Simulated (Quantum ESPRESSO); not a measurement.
# Parameter sweep on Al3Sc (P1, 4 atoms in the cell)

```yaml
crystal:
  lattice:
    - [4.10000, 0.00000, 0.00000]
    - [0.00000, 4.10000, 0.00000]
    - [0.00000, 0.00000, 4.10000]
  atoms:
    - { symbol: Sc, position: [0.00725, 0.99385, 0.99336] }
    - { symbol: Al, position: [0.00388, 0.48627, 0.50893] }
    - { symbol: Al, position: [0.48980, 0.01470, 0.48554] }
    - { symbol: Al, position: [0.49907, 0.50518, 0.01217] }
```

Base run A: PBE, GBRV 1.5 ultrasoft (PBE) pseudopotentials (Quantum ESPRESSO 7.5), self-consistent single point.

Its settings: ecutwfc = 50 Ry; ecutrho = 400 Ry; occupations = smearing; smearing = gaussian; degauss = 0.0073499 Ry; potentials = {Sc: sc_pbe_v1.uspp.F.UPF, Al: al_pbe_v1.uspp.F.UPF}; K_POINTS = automatic 6 6 6 0 0 0; conv_thr = 1e-09 Ry; mixing_beta = 0.4.

The starting cell has typed, rounded lattice constants, without a prior relaxation at this level. Its atoms were displaced at random from the sites of space group no. 221.

ΔF is the free energy per atom less that of run A. 

| run | degauss, K_POINTS | ΔF (meV/atom) | pressure (GPa) | largest force (eV/Å) | TS (meV/atom) | k-points |
|---|---|---|---|---|---|---|
| A | 0.0073499 Ry, automatic 6 6 6 0 0 0 | 0.00 | 0.55 | 0.660 | 2.9 | 112 |
| B | 0.002205 Ry, automatic 6 6 6 0 0 0 | 1.64 | 0.50 | 0.663 | 0.6 | 112 |
| C | 0.02205 Ry, automatic 6 6 6 0 0 0 | -8.7 | 0.72 | 0.656 | 17.0 | 112 |
| D | 0.002205 Ry, automatic 7 7 7 0 0 0 | -2.1 | 0.57 | 0.664 | 0.4 | 172 |
| E | 0.0073499 Ry, automatic 7 7 7 0 0 0 | -3.2 | 0.57 | 0.664 | 2.2 | 172 |
| F | 0.02205 Ry, automatic 7 7 7 0 0 0 | -10.3 | 0.69 | 0.660 | 14.9 | 172 |
| G | 0.002205 Ry, automatic 8 8 8 0 0 0 | -1.87 | 0.61 | 0.659 | 0.4 | 260 |
| H | 0.0073499 Ry, automatic 8 8 8 0 0 0 | -3.1 | 0.67 | 0.660 | 2.1 | 260 |
| I | 0.02205 Ry, automatic 8 8 8 0 0 0 | -10.0 | 0.74 | 0.658 | 15.0 | 260 |
| J | 0.002205 Ry, automatic 9 9 9 0 0 0 | 0.43 | 0.62 | 0.655 | 0.7 | 365 |
| K | 0.0073499 Ry, automatic 9 9 9 0 0 0 | -1.40 | 0.64 | 0.659 | 2.9 | 365 |
| L | 0.02205 Ry, automatic 9 9 9 0 0 0 | -9.5 | 0.74 | 0.658 | 16.1 | 365 |

Run D against A: The free energy goes down by 2.1 meV/atom, the pressure moves little (0.55 to 0.57 GPa) and the largest force moves little (0.660 to 0.664 eV/Å).

Run I against A: The free energy goes down by 10.0 meV/atom, the pressure goes from 0.55 to 0.74 GPa and the largest force moves little (0.660 to 0.658 eV/Å).
